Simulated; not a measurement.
W (Im-3m), PBE, DFPT electron-phonon coupling, linearised Boltzmann equation: Condition of this run: functional PBE. phonon-limited resistivity 5.48 μΩ·cm at 300 K, 7.47 μΩ·cm at 400 K, Drude plasma energy 7.51 eV.

**Question.** What is the classical skin depth at 10 GHz and 300 K (nonmagnetic, μ₀ = 1.257×10⁻⁶ H/m)?

**Answer.** δ = √(ρ/(π f μ₀)) = 1180 nm.

**Question.** Estimate the electronic thermal conductivity at 300 K by the Wiedemann-Franz law (L₀ = 2.44×10⁻⁸ W·Ω/K²).

**Answer.** L₀T/ρ = 2.44×10⁻⁸ × 300/(5.48×10⁻⁸) = 134 W/(m·K). Inelastic scattering puts the true Lorenz number somewhat under L₀ near and below the Debye temperature.

**Question.** What temperature coefficient of resistance follows, and how does it compare with 1/T?

**Answer.** (ρ₄₀₀ − ρ₃₀₀)/(100 K × ρ₃₀₀) = 3.63×10⁻³ K⁻¹, against 1/T = 3.33×10⁻³ K⁻¹ for a resistivity proportional to T. It lies higher because phonons are still being populated at 300 K; impurities would add a constant and lower it.

A metal at this level (no band gap). Only scattering by harmonic phonons is included (no impurities, grain boundaries, electron-electron scattering or thermal expansion). Spin-orbit coupling is left out, which matters with elements this heavy. The squared frequency of the phonon mode least converged on the k mesh is uncertain by about 21 %. The run warned that the eigensolver left some states short of its tolerance. Halving the electron mesh (36x36x36) moves the resistivity by up to 9 % at 300 K. Smearing 0.20 eV; phonons on a 6x6x6 q mesh, which this run doesn't test.
